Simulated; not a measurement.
Electronic density of states of amorphous Sn$_{18}$O$_{36}$, density 5.72 g/cm³, on a 2×2×2 Γ-centred mesh with a Gaussian width of 0.1 eV; energies count from the Fermi level, whose place inside the gap is arbitrary. Cell and mesh are small, so fine structure isn't converged. Method: PBE, scalar-relativistic without spin-orbit coupling (plane waves to 420 eV, PAW). Sampling: a 2×2×2 Γ-centred mesh; Fermi-Dirac width 0.02 eV; no spin polarisation. At PBE the levels at the filled edge of the gap are localised (band-tail or defect states), and the nearest spread-out levels lie 1.0 eV apart at the zone centre.

A CHGNet melt-quench gave the starting glass, which DFT then relaxed. O atoms were pushed apart under 1.9 Å during the dynamics, to hinder bonds among them. It is the lowest in DFT energy of 2 quenches. It is a model cell: composition and starting density were chosen by hand, and all elements were melted together. No dispersion term was used. A short ab initio anneal came between quench and relaxation. Its density started from a set value of 5.72 and ended at 5.72 g/cm³. The simulated quench (nominally 84 K/ps over its main leg) is rapid and tends to freeze in more defects than a deposited or slowly cooled glass has. One small periodic cell is one sample of the glass; other quenches scatter about these values. The volume was held where the preparation left it, at a PBE pressure of -0.7 GPa (tension). Stress components on the final sampling reach 4.1 GPa.

```csv
E - EF (eV),states/(eV atom)
-12.00,0.00
-11.90,0.00
-11.80,0.00
-11.70,0.00
-11.60,0.00
-11.50,0.00
-11.40,0.00
-11.30,0.00
-11.20,0.00
-11.10,0.00
-11.00,0.00
-10.90,0.00
-10.80,0.00
-10.70,0.00
-10.60,0.00
-10.50,0.00
-10.40,0.00
-10.30,0.00
-10.20,0.00
-10.10,0.00
-10.00,0.00
-9.90,0.00
-9.80,0.00
-9.70,0.00
-9.60,0.00
-9.50,0.00
-9.40,0.00
-9.30,0.00
-9.20,0.00
-9.10,0.00
-9.00,0.00
-8.90,0.00
-8.80,0.00
-8.70,0.00
-8.60,0.00
-8.50,0.00
-8.40,0.00
-8.30,0.00
-8.20,0.03
-8.10,0.10
-8.00,0.13
-7.90,0.14
-7.80,0.20
-7.70,0.26
-7.60,0.26
-7.50,0.29
-7.40,0.28
-7.30,0.31
-7.20,0.38
-7.10,0.43
-7.00,0.35
-6.90,0.25
-6.80,0.24
-6.70,0.28
-6.60,0.27
-6.50,0.20
-6.40,0.17
-6.30,0.21
-6.20,0.23
-6.10,0.17
-6.00,0.16
-5.90,0.16
-5.80,0.13
-5.70,0.13
-5.60,0.11
-5.50,0.12
-5.40,0.15
-5.30,0.23
-5.20,0.30
-5.10,0.37
-5.00,0.45
-4.90,0.44
-4.80,0.51
-4.70,0.54
-4.60,0.52
-4.50,0.52
-4.40,0.55
-4.30,0.55
-4.20,0.59
-4.10,0.59
-4.00,0.53
-3.90,0.48
-3.80,0.57
-3.70,0.60
-3.60,0.51
-3.50,0.47
-3.40,0.57
-3.30,0.66
-3.20,0.59
-3.10,0.58
-3.00,0.56
-2.90,0.65
-2.80,0.68
-2.70,0.63
-2.60,0.60
-2.50,0.61
-2.40,0.66
-2.30,0.70
-2.20,0.74
-2.10,0.76
-2.00,0.77
-1.90,0.86
-1.80,0.98
-1.70,1.03
-1.60,1.11
-1.50,1.20
-1.40,1.20
-1.30,1.13
-1.20,1.03
-1.10,0.95
-1.00,0.96
-0.90,0.97
-0.80,0.79
-0.70,0.62
-0.60,0.63
-0.50,0.62
-0.40,0.48
-0.30,0.18
-0.20,0.02
-0.10,0.00
0.00,0.00
0.10,0.00
0.20,0.01
0.30,0.02
0.40,0.01
0.50,0.00
0.60,0.00
0.70,0.00
0.80,0.00
0.90,0.00
1.00,0.00
1.10,0.00
1.20,0.00
1.30,0.02
1.40,0.07
1.50,0.10
1.60,0.06
1.70,0.04
1.80,0.04
1.90,0.04
2.00,0.04
2.10,0.09
2.20,0.12
2.30,0.12
2.40,0.12
2.50,0.12
2.60,0.07
2.70,0.05
2.80,0.08
2.90,0.11
3.00,0.18
3.10,0.17
3.20,0.20
3.30,0.26
3.40,0.23
3.50,0.20
3.60,0.21
3.70,0.27
3.80,0.30
3.90,0.31
4.00,0.33
4.10,0.30
4.20,0.29
4.30,0.36
4.40,0.35
4.50,0.28
4.60,0.26
4.70,0.24
4.80,0.20
4.90,0.23
5.00,0.14
5.10,0.02
5.20,0.00
5.30,0.00
5.40,0.00
5.50,0.06
5.60,0.17
5.70,0.14
5.80,0.12
5.90,0.14
6.00,0.18
6.10,0.28
6.20,0.26
6.30,0.24
6.40,0.25
6.50,0.26
6.60,0.30
6.70,0.38
6.80,0.42
6.90,0.33
7.00,0.36
7.10,0.44
7.20,0.42
7.30,0.35
7.40,0.39
7.50,0.43
7.60,0.41
7.70,0.38
```

The level gap on this mesh is 0.67 eV; the broadening fills part of it in the curve.
